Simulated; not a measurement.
The parent structure is TlBr in the CsCl type structure (space group Pm-3m, No. 221; a = 3.9145 Å). Axes: x, y, z lie along the cube axes.

It is then changed as follows: a free-standing slab of 5 layers (10 atoms, 2 a layer) is cut normal to [110], with 15 Å of vacuum and the in-plane cell held at bulk.

Level of theory: PBEsol (PAW, no SOC), earlier PAW set.

### Question
Give the band edges at the high-symmetry points of the new zone, measured from its valence-band maximum.

### Answer
| point | valence edge (eV) | conduction edge (eV) |
|---|---|---|
| Γ | -0.41 | 3.28 |
| X | -0.03 | 1.75 |
| S | -0.74 | 3.51 |
| Y | 0.00 | 1.86 |

The gap is 1.75 eV, indirect, Y → X.

With Tl present, leaving out spin-orbit coupling can change the band edges. No phonon test of stability was made. Labels are those of the standard path for the cell's own space group.
